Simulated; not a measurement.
Consider a (001) superlattice of 4 double layers of MgS and 14 of ZnS (both in the zinc blende type), in-plane lattice that of Si; the cell holds Mg4S18Zn14 (MgS held in this type, which need not be the stable form). Offsets are the edge of ZnS less that of MgS.

Levels used, each named beside its values: PBE (plane waves to 420 eV, PAW); HSE06 (plane waves to 420 eV, PAW). Geometries and values that name no level are of the first. Scalar-relativistic, without spin–orbit coupling; PBE gaps are too small against experiment. Its k-point mesh 6×6×1, Fermi–Dirac width 0.01 eV. HSE06 ran on meshes of its own (5×5×4); its edges and gaps are taken over the mesh and over extra points off it, mostly where PBE has its edges.

**Question.** Predict its period, gap and band alignment.

**Answer.** The period is 49.85 Å. The in-plane lattice vector is 3.869 Å, the strain of bulk MgS held on this lattice, in plane and along the normal is -3.98 %, then +5.03 % and the strain of bulk ZnS held on this lattice, in plane and along the normal is +0.52 %, then -0.60 %. The PBE gap of the superlattice over the mesh and listed points off it is 2.10 eV. The valence offset, ZnS less MgS (PBE) comes out as +0.85 eV and the valence offset, ZnS less MgS (HSE06 edges on the PBE line-up) is +0.85 eV.
